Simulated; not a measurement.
Take NaYS$_{2}$ (space group R-3m, No. 166; a = 3.9843 Å, c = 20.0450 Å (hexagonal axes); a model cell) as the base. Axes: x lies along a and z along c of the hexagonal cell.

Level of theory: PBE (PAW; 420 eV plane waves; without spin-orbit coupling).

The change: a pure shear with ε_yz = ε_zy = 0.0360; the atoms relax in the strained cell.

Question: Predict the stress tensor and what it implies for the stiffness.

Answer: Stress of the strained cell less that of the base (GPa, compression positive):
```
  -0.08    0.00    0.00
   0.00    0.65   -1.88
   0.00   -1.88    0.52
```

Then −Δσ/γ with γ = 2ε = 0.0720 gives secant stiffness values (nonlinear terms included at this strain): C44 ≈ 26 GPa.

As a check, the harmonic strain energy −½ V₀ Δσ:ε is 9.7 meV/atom; the computed energy rise is 9.3 meV/atom.

No phonon test of stability was made.
